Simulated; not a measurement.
Consider interstitial Li in monoclinic HfO2 with all lengths changed by -1 %, charge state +1. All values below come from PBE, PAW (plane waves to 420 eV).

Input file:

Input:
```yaml
crystal:
  lattice:
    - [10.21981863, 0.0, 0.0]
    - [0.0, 10.31977738, 0.0]
    - [-1.77863498, 0.0, 10.44754103]
  atoms:
    - { symbol: Hf, position: [0.1358975, 0.2273416, 0.3546493] }
    - { symbol: Hf, position: [0.1373839, 0.2294884, 0.854458] }
    - { symbol: Hf, position: [0.1378757, 0.7291544, 0.3534993] }
    - { symbol: Hf, position: [0.1376942, 0.7311284, 0.8542632] }
    - { symbol: Hf, position: [0.6355789, 0.2315235, 0.3517945] }
    - { symbol: Hf, position: [0.63812, 0.2301395, 0.8526999] }
    - { symbol: Hf, position: [0.640877, 0.7346841, 0.3531189] }
    - { symbol: Hf, position: [0.6389487, 0.7315611, 0.8504542] }
    - { symbol: Hf, position: [0.3618454, 0.2690097, 0.1446002] }
    - { symbol: Hf, position: [0.3594157, 0.2673873, 0.6519723] }
    - { symbol: Hf, position: [0.3577309, 0.7740998, 0.1460756] }
    - { symbol: Hf, position: [0.3615539, 0.771331, 0.6481024] }
    - { symbol: Hf, position: [0.8625765, 0.2707656, 0.14697] }
    - { symbol: Hf, position: [0.8609148, 0.2696974, 0.6459338] }
    - { symbol: Hf, position: [0.8636598, 0.7725737, 0.1471925] }
    - { symbol: Hf, position: [0.860523, 0.7714718, 0.6465595] }
    - { symbol: Hf, position: [0.3581391, 0.4809752, 0.4127499] }
    - { symbol: Hf, position: [0.3627818, 0.4810186, 0.8988768] }
    - { symbol: Hf, position: [0.3619293, 0.9794369, 0.3981953] }
    - { symbol: Hf, position: [0.3627291, 0.980329, 0.8970659] }
    - { symbol: Hf, position: [0.8614886, 0.4796988, 0.3959674] }
    - { symbol: Hf, position: [0.8643653, 0.4803503, 0.8936476] }
    - { symbol: Hf, position: [0.8604247, 0.979966, 0.3967799] }
    - { symbol: Hf, position: [0.8613807, 0.98046, 0.8967809] }
    - { symbol: Hf, position: [0.1375087, 0.0208192, 0.1033493] }
    - { symbol: Hf, position: [0.1365492, 0.0195677, 0.6036057] }
    - { symbol: Hf, position: [0.1384019, 0.5203818, 0.1045626] }
    - { symbol: Hf, position: [0.1341018, 0.5206063, 0.60801] }
    - { symbol: Hf, position: [0.6384885, 0.0220301, 0.1031992] }
    - { symbol: Hf, position: [0.6370503, 0.0219525, 0.6028843] }
    - { symbol: Hf, position: [0.6472026, 0.5280867, 0.0938189] }
    - { symbol: Hf, position: [0.6369968, 0.5205284, 0.6008089] }
    - { symbol: O, position: [0.0335978, 0.0831817, 0.4227728] }
    - { symbol: O, position: [0.0341377, 0.085437, 0.923279] }
    - { symbol: O, position: [0.0355742, 0.5836089, 0.4233462] }
    - { symbol: O, position: [0.0375795, 0.5835658, 0.9223273] }
    - { symbol: O, position: [0.5321729, 0.089129, 0.4231396] }
    - { symbol: O, position: [0.5349648, 0.0855699, 0.9231488] }
    - { symbol: O, position: [0.5335017, 0.5784536, 0.4228221] }
    - { symbol: O, position: [0.5375646, 0.5848057, 0.9202328] }
    - { symbol: O, position: [0.4702973, 0.4244487, 0.0831761] }
    - { symbol: O, position: [0.4635608, 0.4132468, 0.5813626] }
    - { symbol: O, position: [0.4658806, 0.9162789, 0.0778054] }
    - { symbol: O, position: [0.4651423, 0.9154559, 0.5772749] }
    - { symbol: O, position: [0.9650694, 0.4164006, 0.0777337] }
    - { symbol: O, position: [0.9615602, 0.4174705, 0.5789454] }
    - { symbol: O, position: [0.9655085, 0.9160929, 0.0775818] }
    - { symbol: O, position: [0.9637984, 0.9151794, 0.5773851] }
    - { symbol: O, position: [0.4638857, 0.3431693, 0.3171548] }
    - { symbol: O, position: [0.4643816, 0.3339714, 0.831511] }
    - { symbol: O, position: [0.466704, 0.8358319, 0.3273907] }
    - { symbol: O, position: [0.4654989, 0.8353714, 0.8274579] }
    - { symbol: O, position: [0.9634232, 0.3333165, 0.328919] }
    - { symbol: O, position: [0.9649556, 0.3341441, 0.8274806] }
    - { symbol: O, position: [0.9660095, 0.8344597, 0.3283995] }
    - { symbol: O, position: [0.9637662, 0.8348982, 0.8280319] }
    - { symbol: O, position: [0.0342669, 0.1647713, 0.1733255] }
    - { symbol: O, position: [0.0351262, 0.166003, 0.6725612] }
    - { symbol: O, position: [0.0377811, 0.6665639, 0.1730305] }
    - { symbol: O, position: [0.0334853, 0.6666516, 0.6736685] }
    - { symbol: O, position: [0.5325439, 0.1671742, 0.1719775] }
    - { symbol: O, position: [0.5330746, 0.1645908, 0.6743456] }
    - { symbol: O, position: [0.5343428, 0.6689452, 0.1727517] }
    - { symbol: O, position: [0.534205, 0.6659005, 0.6699766] }
    - { symbol: O, position: [0.2178709, 0.3668759, 0.4969061] }
    - { symbol: O, position: [0.2264795, 0.3709329, 0.9933488] }
    - { symbol: O, position: [0.2239263, 0.8697894, 0.4897724] }
    - { symbol: O, position: [0.2240495, 0.8723595, 0.9896346] }
    - { symbol: O, position: [0.7223475, 0.3720303, 0.48733] }
    - { symbol: O, position: [0.725835, 0.3734348, 0.9871625] }
    - { symbol: O, position: [0.7222979, 0.8724627, 0.4891862] }
    - { symbol: O, position: [0.7233802, 0.8726691, 0.9896183] }
    - { symbol: O, position: [0.2756511, 0.1281229, 0.011054] }
    - { symbol: O, position: [0.2753422, 0.1270606, 0.5117573] }
    - { symbol: O, position: [0.2745885, 0.6324971, 0.011245] }
    - { symbol: O, position: [0.2735251, 0.627079, 0.5140936] }
    - { symbol: O, position: [0.7757457, 0.1304373, 0.0108472] }
    - { symbol: O, position: [0.7748816, 0.1293368, 0.5099843] }
    - { symbol: O, position: [0.7811536, 0.6320741, 0.0068916] }
    - { symbol: O, position: [0.7731602, 0.6298468, 0.507803] }
    - { symbol: O, position: [0.2759019, 0.1221677, 0.2611264] }
    - { symbol: O, position: [0.2750362, 0.1212652, 0.7618694] }
    - { symbol: O, position: [0.2812193, 0.627119, 0.2616331] }
    - { symbol: O, position: [0.2759312, 0.6223269, 0.7630801] }
    - { symbol: O, position: [0.7740008, 0.1226673, 0.2606203] }
    - { symbol: O, position: [0.7756197, 0.1217554, 0.7604153] }
    - { symbol: O, position: [0.7772512, 0.6218723, 0.257741] }
    - { symbol: O, position: [0.7755974, 0.621107, 0.7577894] }
    - { symbol: O, position: [0.2207414, 0.3814792, 0.2427339] }
    - { symbol: O, position: [0.223365, 0.3799021, 0.7441216] }
    - { symbol: O, position: [0.2244115, 0.878219, 0.2398713] }
    - { symbol: O, position: [0.2235309, 0.8791391, 0.7397999] }
    - { symbol: O, position: [0.7225281, 0.3776266, 0.2318442] }
    - { symbol: O, position: [0.7231068, 0.3788936, 0.7372685] }
    - { symbol: O, position: [0.7245464, 0.8787146, 0.2396504] }
    - { symbol: O, position: [0.723118, 0.8796894, 0.7387565] }
    - { symbol: Li, position: [0.4615656, 0.5214312, 0.2286235] }
  symmetry: { detect: false }
basis:
  ecutwfc: 420
  ecutrho_ratio: 4
  xc_grid: 2
kpoints:
  mp_grid: { grid: [1, 1, 1] }
hamiltonian:
  xc: pbe
  dispersion: none
  pseudopotentials: { kind: paw }
total_charge: 1
scf:
  occupations: { method: fermi_dirac, width: 0.01 }
  n_extra_bands: 38
  lower_state_search: "off"
relax:
  f_tol: 0.025
  max_steps: 70
  adjacent_minimum: "off"
  escape_saddle: false
output:
  forces: true
```

What the program printed (shortened: later set-up and iteration lines, positions, band rows cut):

```
Relaxation: its limit of steps is 70 (relax.max_steps)
WARN dft: RAYON_NUM_THREADS=4 ignored (pool sized by the plan → 4); use --threads N
Pseudopotentials: kind: paw
Pseudopotential: Hf, paw, valence charge 26
Pseudopotential: O, paw, valence charge 6
Pseudopotential: Li, paw, valence charge 3
Functional definition: PBE
Crystal: 97 atoms, lattice volume = 1101.863 Å³
Basis set: ecut = 420 eV, 21557 PW (Γ), exchange–correlation on 144×144×144 points (8 copies of the dense FFT grid, shifted against one another)
Bands: 647, of which v1, the nominal top of the filled ones, is band 609 counted from 1 (608 counted from 0)
Symmetry: 1 space group operations
k-points: 1
Initial density: superposition of atomic densities (neutral atoms scaled as one to the charged cell's electrons …
Initial wavefunctions: pseudopotential atomic-orbital guess
Eigensolver: davidson (1 slots, one band per worker (no LLC map))
Functional: x = pbe(κ = 0.804, μ = 0.2195149727645171), c = pbe(β = 0.06672455060314922)
SCF iter   1: F=—  HF=-539794.120371 eV  |F-HF|=—  |Δ(HF+E_count)|=         —  Δρ=5.07e-3  dr2=2.28e-1  ethr=1.77e-3  ⟨swp⟩=6.0  Hψ=2138  notcnv=0  defer=20
all-band conjugate gradients solve this SCF's bands
preconditioner: auto → Resta (q_TF=auto, 2.774 Å⁻¹)
SCF iter   2: F=—  HF=-539794.068065 eV  |F-HF|=—  |Δ(HF+E_count)|=   5.23e-2  Δρ=2.41e-3  dr2=5.52e-2  ethr=1.87e-5  ⟨swp⟩=2.0  Hψ=1424  notcnv=0  defer=31
SCF iter   3: F=—  HF=-539794.054933 eV  |F-HF|=—  |Δ(HF+E_count)|=   1.31e-2  Δρ=9.23e-4  dr2=1.24e-2  ethr=4.53e-6  ⟨swp⟩=3.0  Hψ=1235  notcnv=0  defer=31
SCF iter   4: F=—  HF=-539794.053567 eV  |F-HF|=—  |Δ(HF+E_count)|=   1.37e-3  Δρ=3.92e-4  dr2=1.80e-3  ethr=1.02e-6  ⟨swp⟩=2.0  Hψ=1263  notcnv=0  defer=31
SCF iter   5: F=—  HF=-539794.054561 eV  |F-HF|=—  |Δ(HF+E_count)|=   9.94e-4  Δρ=2.58e-4  dr2=6.86e-4  ethr=1.47e-7  ⟨swp⟩=2.0  Hψ=1224  notcnv=0  defer=31
SCF iter   6: F=—  HF=-539794.054420 eV  |F-HF|=—  |Δ(HF+E_count)|=   1.41e-4  Δρ=5.75e-5  dr2=5.33e-5  ethr=5.63e-8  ⟨swp⟩=2.0  Hψ=1225  notcnv=0  defer=31
SCF iter   7: F=-539794.054468 eV  HF=-539794.054465 eV  |F-HF|=2.98e-6  |Δ(HF+E_count)|=   4.50e-5  Δρ=2.87e-5  dr2=9.51e-6  ethr=1.28e-9  ⟨swp⟩=4.0  Hψ=2436  notcnv=0
SCF 1 converged in 7 iterations: F = -539794.054468 eV  dr2 = 9.51e-6
relax step   1: F+E_penalty+E_count = -539794.05446808 eV  Δ(F+E_penalty+E_count) = +0.000e0 eV  max|allowed force component| = 1.441e0 eV/Å  Δτ_max = 0.0000 Å  (7 SCF iters, dr2 threshold 1.56e-5 eV, accepted)
density extrapolation: transplant  |δρ|_rms = 6.487e-2 e/Å³  SAD shift = 1.938e-1 e/Å³
SCF 2 converged in 6 iterations: F = -539794.321353 eV  dr2 = 3.13e-5
relax step   2: F+E_penalty+E_count = -539794.32135304 eV  Δ(F+E_penalty+E_count) = -2.669e-1 eV  max|allowed force component| = 6.713e-1 eV/Å  Δτ_max = 0.0938 Å  (6 SCF iters, dr2 threshold 1.00e-4 eV, accepted)
density extrapolation: transplant  |δρ|_rms = 6.483e-2 e/Å³  SAD shift = 7.097e-2 e/Å³
SCF 3 converged in 5 iterations: F = -539794.455599 eV  dr2 = 1.20e-5
relax step   3: F+E_penalty+E_count = -539794.45559932 eV  Δ(F+E_penalty+E_count) = -1.342e-1 eV  max|allowed force component| = 3.208e-1 eV/Å  Δτ_max = 0.0309 Å  (5 SCF iters, dr2 threshold 2.82e-5 eV, accepted)
density extrapolation: transplant  |δρ|_rms = 6.483e-2 e/Å³  SAD shift = 1.112e-1 e/Å³
SCF 4 converged in 6 iterations: F = -539794.491851 eV  dr2 = 1.41e-5
relax step   4: F+E_penalty+E_count = -539794.49185132 eV  Δ(F+E_penalty+E_count) = -3.625e-2 eV  max|allowed force component| = 2.296e-1 eV/Å  Δτ_max = 0.1490 Å  (6 SCF iters, dr2 threshold 2.23e-5 eV, accepted)
density extrapolation: transplant  |δρ|_rms = 6.481e-2 e/Å³  SAD shift = 4.331e-2 e/Å³
SCF 5 converged in 6 iterations: F = -539794.517473 eV  dr2 = 2.65e-6
relax step   5: F+E_penalty+E_count = -539794.51747265 eV  Δ(F+E_penalty+E_count) = -2.562e-2 eV  max|allowed force component| = 6.758e-2 eV/Å  Δτ_max = 0.0552 Å  (6 SCF iters, dr2 threshold 1.20e-5 eV, accepted)
density extrapolation: transplant  |δρ|_rms = 6.481e-2 e/Å³  SAD shift = 1.568e-2 e/Å³
SCF 6 converged in 7 iterations: F = -539794.520266 eV  dr2 = 5.03e-8
relax step   6: F+E_penalty+E_count = -539794.52026570 eV  Δ(F+E_penalty+E_count) = -2.793e-3 eV  max|allowed force component| = 2.305e-2 eV/Å  Δτ_max = 0.0139 Å  (7 SCF iters, accepted)
SCF converged after 7 iterations
Free energy (F): -539794.520266 eV
Harris-Foulkes:  -539794.520266 eV  (|F-HF|=1.23e-8)
Internal energy: -539794.520266 eV  (E = F + TS)
E sigma→0 (E₀):  -539794.520266 eV
Fermi energy:    16.308720 eV
--- Per-component energies (eV) ---
  E_band       = 227.900100
  E_kinetic    = 24756.422082
  E_local      = -195898.957703  (includes V_loc(G=0)·N_el)
  E_nonlocal   = -36730.441757
  E_hartree    = 89695.679974
  E_xc         = -14343.344917
  E_vxc        = -14572.246798  (∫ρ·V_xc dr)
  E_paw        = -231820.618126  (= ΣΔE_a)
  E_vpaw       = 43281.608049  (= ΣTr[D̂ρ^β])
  E_aug_tail   = 0.159175  (compensation charges beyond the density's cutoff)
  E_ewald      = -175453.418994
  E_smearing   = -0.000000  (= −TS)
  E_closure    = -0.000000  (closes the sum)
  E_deformation_potential = 23.607569  (in the stress; not in F)
  Σ components = -539794.520266   (vs F -539794.520266, Δ=0.00e0)
  [band-id]    e_kinetic+e_local+e_nonlocal+2·e_hartree+e_vxc+e_vpaw+e_augmentation_tail = 227.902996   (vs E_band 227.900100, Δ=2.90e-3)
--- Forces (eV/Å), atoms counted from 1 ---
  atom   1  Hf     0.00354008    -0.01268520     0.00296427
  atom   2  Hf    -0.00086391    -0.01309156    -0.00516314
  atom   3  Hf     0.00769202     0.00605695    -0.00360536
  atom   4  Hf    -0.00014792     0.00807591    -0.00327990
  atom   5  Hf     0.00235667    -0.01863542     0.00914301
  atom   6  Hf     0.00428576    -0.01049123    -0.01594372
  atom   7  Hf    -0.00530322     0.01266067     0.01635328
  atom   8  Hf     0.00222457     0.00996325    -0.00260167
  atom   9  Hf    -0.01147924    -0.01899980     0.00172424
  atom  10  Hf    -0.00298281    -0.01700568    -0.00384816
  atom  11  Hf    -0.01364179     0.01303116     0.00413206
  atom  12  Hf    -0.00960632     0.00828874    -0.00701855
  atom  13  Hf     0.01263974    -0.00553381     0.00565422
  atom  14  Hf     0.00298690    -0.00846807    -0.00226584
  atom  15  Hf     0.00416541     0.01224058    -0.00175187
  atom  16  Hf     0.00174516     0.00985000    -0.00157036
  atom  17  Hf    -0.01352660     0.01354350    -0.00952922
  atom  18  Hf    -0.00968878    -0.00603017    -0.02304731
  atom  19  Hf    -0.00644277     0.00128919     0.00284069
  atom  20  Hf    -0.00915508    -0.00792245     0.00050764
  atom  21  Hf     0.01370787    -0.00150504     0.00453557
  atom  22  Hf     0.00715341    -0.00195909    -0.00293143
  atom  23  Hf     0.00264360     0.00342802     0.00850554
  atom  24  Hf     0.00787850    -0.00366597    -0.00212989
  atom  25  Hf    -0.00222549    -0.00469212     0.00086890
  atom  26  Hf     0.00089291    -0.00472425    -0.01005428
  atom  27  Hf    -0.00304924     0.00651842     0.00633293
  atom  28  Hf     0.00566385     0.00730471    -0.00590464
  atom  29  Hf     0.00306433    -0.01184563     0.00671984
  atom  30  Hf    -0.00296566     0.00282855    -0.00017179
  atom  31  Hf     0.01932064     0.00204284    -0.00588559
  atom  32  Hf     0.00791076     0.00987511     0.00453744
  atom  33  O      0.00031162     0.00067835    -0.00391474
  atom  34  O      0.00343174     0.00345719    -0.00124706
  atom  35  O     -0.00779162    -0.00230983    -0.00222093
  atom  36  O      0.00037403     0.00382415     0.00002522
  atom  37  O      0.00524711     0.00861685    -0.00236999
  atom  38  O      0.00042886     0.00287446     0.00044510
  atom  39  O     -0.00218582    -0.00784526     0.00003573
  atom  40  O     -0.00123524    -0.00134542     0.00116412
  atom  41  O      0.00264766    -0.00157668     0.00270130
  atom  42  O      0.00889655     0.00687760     0.00197360
  atom  43  O      0.00506947     0.00353140    -0.00043672
  atom  44  O      0.00281755     0.00050240    -0.00080190
  atom  45  O     -0.00532990    -0.00219093    -0.00061734
  atom  46  O     -0.00044322    -0.00017405     0.00166912
  atom  47  O     -0.00547272    -0.00400937     0.00169073
  atom  48  O     -0.00180936    -0.00464893     0.00105583
  atom  49  O      0.00063495     0.00301129    -0.00231530
  atom  50  O     -0.00252568     0.01262763     0.00978379
  atom  51  O      0.01038841    -0.01015981    -0.00294220
  atom  52  O      0.00224583     0.00185944     0.00099689
  atom  53  O     -0.00954041     0.00636519    -0.00037939
  atom  54  O     -0.00564556     0.00697520     0.00132553
  atom  55  O     -0.00238456    -0.00244693     0.00192540
  atom  56  O     -0.00106563     0.00150290     0.00357485
  atom  57  O     -0.00666382     0.00367361    -0.00292638
  atom  58  O     -0.00097433     0.00554722     0.00387586
  atom  59  O      0.00081772    -0.00568841    -0.00948856
  atom  60  O     -0.00258156    -0.00145485    -0.00185470
  atom  61  O     -0.00546297     0.00651800    -0.00601547
  atom  62  O      0.00208503    -0.00106422     0.00360510
  atom  63  O      0.00373929    -0.00487284    -0.00237287
  atom  64  O      0.00740272    -0.01151333    -0.00006898
  atom  65  O     -0.00486041    -0.00113546    -0.00117869
  atom  66  O      0.00492907    -0.00340570     0.00251061
  atom  67  O     -0.00437760     0.00156509     0.00390296
  atom  68  O      0.00258557     0.00062344    -0.00199285
  atom  69  O     -0.00151430     0.00160520    -0.00215950
  atom  70  O     -0.00610751     0.00621096     0.00716495
  atom  71  O     -0.00133902    -0.00028694     0.00063567
  atom  72  O     -0.00270344    -0.00114723     0.00161680
  atom  73  O      0.00432449     0.00676744     0.00367036
  atom  74  O      0.00239593    -0.00042510     0.00073338
  atom  75  O     -0.00107878    -0.00209173     0.00271693
  atom  76  O      0.00055836    -0.00815169     0.00523372
  atom  77  O     -0.00008981     0.00295189    -0.00005723
  atom  78  O      0.00037472     0.00346413    -0.00191742
  atom  79  O     -0.00531892    -0.00806539     0.00285188
  atom  80  O     -0.00462529    -0.00436077    -0.00132184
  atom  81  O     -0.00066712     0.00647632     0.00153870
  atom  82  O      0.00247614     0.00257753     0.00044231
  atom  83  O      0.00116111    -0.00267644     0.00558762
  atom  84  O      0.00325083    -0.00192873     0.00657432
  atom  85  O     -0.00317273     0.00835199    -0.00015440
  atom  86  O     -0.00022588     0.00347946     0.00319432
  atom  87  O     -0.00337588    -0.00802631    -0.00126460
  atom  88  O     -0.00327553    -0.00217402     0.00185226
  atom  89  O      0.00325529     0.00488568    -0.00020967
  atom  90  O     -0.00020503     0.00121957     0.00561874
  atom  91  O      0.00395751    -0.00259021    -0.00469367
  atom  92  O      0.00285415    -0.00506424     0.00266370
  atom  93  O     -0.00012201     0.00062146    -0.00507001
  atom  94  O     -0.00393983    -0.00084836     0.00574038
  atom  95  O      0.00257351     0.00287710    -0.00738575
  atom  96  O     -0.00112121    -0.00292702     0.00397654
  atom  97  Li    -0.00064487     0.00472387    -0.00485659
  max |Σ_I F_I| component: 1.51e-4 eV/Å
--- Band table ---
  band table: none
--- Relaxed structure (6 steps of the walk, 6 accepted, 0 SCFs on fresh bases) ---
  F+E_penalty+E_count = -539794.52026570 eV   max|allowed force component| = 2.305e-2 eV/Å
```
